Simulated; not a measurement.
The reference is ZnO in the wurtzite structure (space group P6_3mc, No. 186).

```xyz
4
Lattice="3.2300 0.0000 0.0000 -1.6150 2.7972 0.0000 0.0000 0.0000 5.2144" Properties=species:S:1:pos:R:3 pbc="T T T"
Zn     0.0000     1.8648     0.0080
Zn     1.6150     0.9324     2.6152
O      0.0000     1.8648     1.9839
O      1.6150     0.9324     4.5911
```

Cartesian axes are those of the cell as printed.

Level of theory: PBEsol, no SOC.

Strains are applied to the cell and any free atomic positions relax.

One change was made to it. Results:

The electron mass goes from 0.13 mₑ (at Γ) to 0.13 mₑ along x, 0.12 mₑ along y, 0.13 mₑ along z (at Γ); the energy grows by 6.6 meV/atom; the band gap falls by 0.058 eV (0.70 eV → 0.65 eV); the valence-band top at Γ (three highest levels, from the VBM) changes from 0.00, 0.00, -0.10 eV to 0.00, -0.07, -0.11 eV.

### Question
Name the change that was made.
A) uniaxial strain ε_xx = +1.20 %
B) uniaxial strain ε_xx = +3.00 %
C) uniaxial strain ε_xx = +0.60 %
D) uniaxial strain ε_xx = +1.80 %
E) uniaxial strain ε_xx = +2.40 %

### Answer
B, uniaxial strain ε_xx = +3.00 %. For comparison, the energy relative to the base in the other runs: uniaxial strain ε_xx = +0.60 % gives +0.3 meV/atom; uniaxial strain ε_xx = +2.40 % gives +4.2 meV/atom; uniaxial strain ε_xx = +1.80 % gives +2.4 meV/atom; uniaxial strain ε_xx = +1.20 % gives +1.1 meV/atom.

Masses are band curvatures over ±0.01 Å⁻¹ around the edge. No phonon test of stability was made.
